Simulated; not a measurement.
H on the 1x1 (10-10) surface of wurtzite ZnO (cut with top plane O + Zn), one in a 2x1 cell, energies for each (34.7 Å²). Energies are against ½ H2(g), without zero-point or thermal terms. H was relaxed with the mirror symmetry of its start kept, so a listed site need not be a true minimum; each row is named by its start (#2, #3: further inequivalent places of a kind).

Calculation: PBE (plane waves to 420 eV, PAW).

### Question
Which site binds most strongly?
(A) over O at depth 0.9 Å
(B) bridge Zn-Zn (span 3.3 Å)
(C) top O

### Answer
C, top O. Adsorption energies: top O -0.01 eV; bridge Zn-Zn (span 3.3 Å) 1.90 eV; over O at depth 0.9 Å 2.20 eV.
